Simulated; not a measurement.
The parent structure is Mn3SiN in the anti-perovskite structure (space group Pm-3m, No. 221; a = 3.719 Å; ferromagnetic; a hypothetical phase, not in the database extracts checked). Axes: x, y, z lie along the cube axes.

(Cell as relaxed with PBE.)

Levels (PAW): PBE (420 eV, no spin-orbit coupling); PBEsol (420 eV, no spin-orbit coupling).

Each level relaxes its own structure.

| base | PBE | PBEsol |
|---|---|---|
| volume per atom | 10.29 Å³ | 9.94 Å³ |
| lattice parameter a | 3.719 Å | 3.677 Å |
| band gap | zero | zero |
| largest site moment | 0.63 μB | 0.56 μB |

The change: a pure shear with ε_xz = ε_zx = -0.0145, atoms relaxed at fixed cell.

| quantity | PBE | PBEsol |
|---|---|---|
| largest site moment | 0.63 μB | [?] |
| magnetic state | ferromagnetic | [?] |
| energy relative to the base (free energy F) | +2.3 meV/atom | [?] |
| band gap | zero | [?] |

### Question
What does PBEsol give?

### Answer

- largest site moment, PBEsol: 0.56 μB
- magnetic state, PBEsol: ferromagnetic
- energy relative to the base (free energy F), PBEsol: +2.5 meV/atom
- band gap, PBEsol: zero

PBE's largest site moment lies 0.07 μB above PBEsol's; the two agree on the magnetic state and band gap. Neither level is exact; PBEsol is the comparison here, not a measurement.

Other magnetic orders, which the real material may have, were not ruled out. Without a gap, meshes like the base's 13×13×13 leave anisotropic stresses uncertain by several tenths of a GPa, and small strain energies with them. The cells carry an imposed strain or load. No phonon test of stability was made.
